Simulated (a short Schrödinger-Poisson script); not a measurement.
Solved with a short Schrödinger-Poisson script written for these runs: 1D Poisson equation in equilibrium, electrons quantum, Hartree (BenDaniel-Duke, 12 states a valley, the channel's in-plane mass for all, wave functions ending at the dielectric), parabolic valleys, classical holes, full ionisation, no traps, pinning or gate leakage.

Structure: symmetric double-gate stack, ZrO2 on p-type Si(111), at 300 K.

From the gate side: 14 nm ZrO2; 6 nm Si, acceptors 2e16 cm⁻³; 14 nm ZrO2.

The device is made up for the run: typed textbook-type constants, with dimensions and the other settings drawn at random. ZrO2: permittivity 25, conduction-band edge (eV) 1.45, gap (eV) 5.7, electron mass (mₑ) 0.3. Si: permittivity 11.7, conduction-band edge (eV) 0, gap (eV) 1.124, Nv at 300 K (cm⁻³) 3.1e19.

Channel valleys (confinement mass, in-plane density-of-states mass, number): Δ6 0.258, 0.358, 6. At the gates, both at one voltage, the conduction-band edge of layer 1 lies 1.55 eV − eVg above the Fermi level of the channel. Gaps are held at their typed values at every temperature. Mesh 0.03 nm at interfaces.

### Question
Give the sheet density of all electrons at Vg = 1.6 V (cm⁻²); the gate voltage at 1e11 electrons/cm² (V); the capacitance of both gates at Vg = 1.6 V (μF/cm²).

### Answer
sheet density of all electrons at Vg = 1.6 V (cm⁻²): 2.32e13; gate voltage at 1e11 electrons/cm² (V): 0.01; capacitance of both gates at Vg = 1.6 V (μF/cm²): 2.58.
